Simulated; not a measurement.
Take Mg in the hcp (Mg type) structure (space group P6_3/mmc, No. 194) as the base.

```xyz
2
Lattice="3.1862 0.0000 0.0000 -1.5931 2.7593 0.0000 0.0000 0.0000 5.2235" Properties=species:S:1:pos:R:3 pbc="T T T"
Mg     0.0000     1.8395     3.9176
Mg     1.5931     0.9198     1.3059
```

Cartesian axes are those of the cell as printed.

Level of theory: DFT with PBE, PAW potentials and a 420 eV plane-wave cutoff, no SOC, earlier PAW set.

Before the change:

```
Quantity  Result
--------  ------
Band gap    zero
```

Perturbation: a free-standing slab of 3 layers (3 atoms, 1 a layer) is cut normal to the z axis, with 15 Å of vacuum and the in-plane cell held at bulk; forces were under the threshold from the start, so the atoms kept their bulk positions.

Q: What happens to the excess energy per area of both faces?

A: The excess energy per area of both faces (slab less bulk energy over the cell's area: twice a surface energy) is 1.13 J/m² (uncertain by up to 0.05 J/m²).

Q: What does the calculation give for the band gap after the change?

A: The band gap stays zero.

The excess energy carries the mismatch between the slab's and the bulk's meshes. Whether these cells are dynamically stable was not tested.
